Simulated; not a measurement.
Reference: BaCd2P2 (P-3m1), PBEsol, rigid bands (plane waves, PAW, scalar-relativistic); geometry: cell and atoms relaxed with PBEsol.

BaCd2P2 is taken in the trigonal space group P-3m1 (No. 164), Pearson symbol hP5. Cell: a = 4.3682 Å, b = 4.3682 Å, c = 7.4677 Å, α = 90.00°, β = 90.00°, γ = 120.00°. Ba on 1a has 6 P at 3.207 Å and 6 Cd at 3.733 Å. Cd on 2d sees 4 P at 2.638–2.735 Å and 3 Cd at 3.195 Å and 3 Ba at 3.733 Å. P on 2d is surrounded by 4 Cd at 2.638–2.735 Å and 3 Ba at 3.207 Å. (Neighbours: up to the widest gap in distance over summed covalent radii, below 1.35, at either atom; far metal-metal contacts left out.)

The band gap comes out as 0.77 eV and the electron conductivity mass is 0.165 mₑ. The hole conductivity mass comes out as 0.38 mₑ and the Seebeck coefficient, n-type 1e19 cm⁻³ is -172 μV/K.

**Question.** Swap Cd for Mg, keeping the structure type. How do these values move?

**Answer.** BaMg2P2 (P-3m1): volume per atom 24.7 to 24.5 Å³; band gap rises (0.77 eV to 1.10 eV); electron conductivity mass rises (0.165 mₑ to 0.40 mₑ); hole conductivity mass rises (0.38 mₑ to 0.62 mₑ); Seebeck coefficient, n-type 1e19 cm⁻³ rises in size (-172 μV/K to -326 μV/K).

Moves up to 5 % count as about the same. Masses are for dilute carriers at 300 K, harmonic means over directions unless an axis is named. Seebeck coefficients are for the stated density at 300 K, with one relaxation time for all states and whether or not that doping can be reached. Spin-orbit coupling is left out.

Computed structure with no diffraction record at hand here (it may be known, metastable or hypothetical): BaCd2P2 (P-3m1), BaMg2P2 (P-3m1).
